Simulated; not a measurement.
# Slip on prismatic {10-10} along 1/3<11-20> across hcp crystals

These are PBE (plane waves to 420 eV, PAW) values and carry that method's errors.

Tilted periodic cells with one fault, atoms relaxed along the normal alone, height of the stack held; peaks read from 12 or 18 points a line.

Scalar-relativistic, no spin-orbit coupling.

Prismatic planes are spaced alternately narrow and wide. Y and Ru are cut in the narrow gap, all the others in the wide one, so these two don't compare directly with the rest.

```csv
material,highest fault energy (J/m²)
"Mg (hcp), cut in the gap of 1.85 Å",0.22
"Be (hcp), cut in the gap of 1.31 Å",1.14
"Zn (hcp), cut in the gap of 1.52 Å",0.59
"Y (hcp), cut in the gap of 1.05 Å",0.88
"Ti (hcp), cut in the gap of 1.70 Å",0.29
"Ru (hcp), cut in the gap of 0.79 Å",___
"Zr (hcp), cut in the gap of 1.87 Å",0.22
"Hf (hcp), cut in the gap of 1.85 Å",0.38
"Os (hcp), cut in the gap of 1.59 Å",___
```

### Question
Complete the blanks.

### Answer

- Ru (hcp), cut in the gap of 0.79 Å, highest fault energy (J/m²): 3.06
- Os (hcp), cut in the gap of 1.59 Å, highest fault energy (J/m²): 1.62
